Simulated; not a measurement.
# A computed series for ZnTe: response to strain

Consider ZnTe in the zinc blende structure (space group F-43m, No. 216; a = 6.0658 Å). Axes: x, y, z lie along the cube axes.

Strains are applied to the cell and any free atomic positions relax; under biaxial strain the out-of-plane vector relaxes too.

All numbers come from PBEsol (PAW, no SOC), earlier PAW set.

Notes on the quantities. energy relative to the base: free energy F; hole mass: principal values of the top valence band, but in the cubic (F-43m) rows, where three bands meet at Γ, the mass of each of the three along [100]; electron mass: principal values.

```json
[
 {"change": "base", "band gap": "1.23 eV", "energy relative to the base": "0 meV/atom", "hole mass": "0.083, 0.43, 0.43 mₑ (at Γ)", "electron mass": "0.083 mₑ (at Γ)", "space group": "F-43m (No. 216)"},
 {"change": "biaxial strain +1.06 %, plane normal [001], relaxed out of plane", "band gap": "1.13 eV", "energy relative to the base": "+1.3 meV/atom", "hole mass": "0.080, 0.43, 0.43 mₑ (at Γ)", "electron mass": "0.081 mₑ (at Γ)", "space group": "I-4m2 (No. 119)"},
 {"change": "biaxial strain −2.08 %, plane normal [110], relaxed out of plane", "band gap": "1.23 eV", "energy relative to the base": "+7.4 meV/atom", "hole mass": "0.079, 0.44, 2.2 mₑ (at Γ)", "electron mass": "0.082, 0.088, 0.095 mₑ (at Γ)", "space group": "Imm2 (No. 44)"},
 {"change": "biaxial strain +1.93 %, plane normal [110], relaxed out of plane", "band gap": "0.98 eV", "energy relative to the base": "+6.2 meV/atom", "hole mass": "0.068, 0.47, 2.8 mₑ (at Γ)", "electron mass": "0.074, 0.078, 0.079 mₑ (at Γ)", "space group": "Imm2 (No. 44)"},
 {"change": "biaxial strain −2.35 %, plane normal [111], relaxed out of plane", "band gap": "1.26 eV", "energy relative to the base": "+11 meV/atom", "hole mass": "–", "electron mass": "0.079, 0.095, 0.095 mₑ (at Γ)", "space group": "R3m (No. 160)"},
 {"change": "isotropic strain −2.62 %", "band gap": "1.62 eV", "energy relative to the base": "+30 meV/atom", "hole mass": "0.100, 0.38, 0.38 mₑ (at Γ)", "electron mass": "0.099 mₑ (at Γ)", "space group": "F-43m (No. 216)"},
 {"change": "isotropic strain +0.78 %", "band gap": "1.12 eV", "energy relative to the base": "+2.3 meV/atom", "hole mass": "0.078, 0.45, 0.45 mₑ (at Γ)", "electron mass": "0.078 mₑ (at Γ)", "space group": "F-43m (No. 216)"},
 {"change": "uniaxial strain ε_xx = −2.72 %", "band gap": "1.29 eV", "energy relative to the base": "+4.7 meV/atom", "hole mass": "0.088, 0.41, 0.41 mₑ (at Γ)", "electron mass": "0.088 mₑ (at Γ)", "space group": "I-4m2 (No. 119)"},
 {"change": "uniaxial strain ε_zz = −2.75 %", "band gap": "1.29 eV", "energy relative to the base": "+4.8 meV/atom", "hole mass": "0.088, 0.41, 0.41 mₑ (at Γ)", "electron mass": "0.088 mₑ (at Γ)", "space group": "I-4m2 (No. 119)"},
 {"change": "tensor shear ε_yz = +0.73 %", "band gap": "1.18 eV", "energy relative to the base": "+0.6 meV/atom", "hole mass": "–", "electron mass": "0.081, 0.083, 0.085 mₑ (at Γ)", "space group": "Imm2 (No. 44)"}
]
```

A biaxial case was relaxed in a doubled cell and then solved in the primitive one. With Te present, leaving out spin-orbit coupling can change the band edges. Effective masses come from finite differences of ±0.01 Å⁻¹. Stability against distortions was not tested.
